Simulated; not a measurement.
Start of a relaxation of (Ga,In)P alloy cell GaInP2 (zinc blende start), prepared with a machine-learned potential:

```xyz
16
Lattice="0.0130 5.6967 5.6967 5.6967 0.0130 5.6967 5.6967 5.6967 0.0130" Properties=species:S:1:pos:R:3 pbc="T T T"
Ga    -0.0267    -0.0267    -0.0267
In     2.8810     2.8810     0.0392
In     2.8810     0.0392     2.8810
Ga     5.6700     2.8282     2.8282
In     0.0392     2.8810     2.8810
Ga     2.8282     5.6700     2.8282
Ga     2.8282     2.8282     5.6700
In     5.7358     5.7358     5.7358
P      1.3471     1.3471     1.3471
P      4.3469     4.3469     1.5051
P      4.3469     1.5051     4.3469
P      7.0438     4.2019     4.2019
P      1.5051     4.3469     4.3469
P      4.2020     7.0438     4.2020
P      4.2020     4.2020     7.0437
P      7.2017     7.2017     7.2017
```

Level of theory: PBE (plane waves to 420 eV, PAW). Scalar-relativistic, without spin–orbit coupling. Its k-point mesh 4×4×4, Fermi–Dirac width 0.01 eV.

Held fixed: nothing of the cell; free forces relaxed under 0.03 eV/Å.

Question: What does it relax into, and how much energy is released?

Answer: The energy falls by 0.174 eV, and the end has space group R3m, which the start had and the run cannot lower.

```xyz
16
Lattice="0.0104 5.7421 5.7421 5.7421 0.0104 5.7421 5.7421 5.7421 0.0104" Properties=species:S:1:pos:R:3 pbc="T T T"
Ga     0.0010     0.0010     0.0010
In     2.8751     2.8751     0.0093
In     2.8751     0.0093     2.8751
Ga     5.7431     2.8773     2.8773
In     0.0093     2.8751     2.8751
Ga     2.8773     5.7431     2.8773
Ga     2.8773     2.8773     5.7431
In     5.7514     5.7514     5.7514
P      1.3751     1.3751     1.3751
P      4.3646     4.3646     1.4987
P      4.3646     1.4987     4.3646
P      7.1172     4.2514     4.2514
P      1.4987     4.3646     4.3646
P      4.2514     7.1172     4.2514
P      4.2514     4.2514     7.1172
P      7.2409     7.2409     7.2409
```
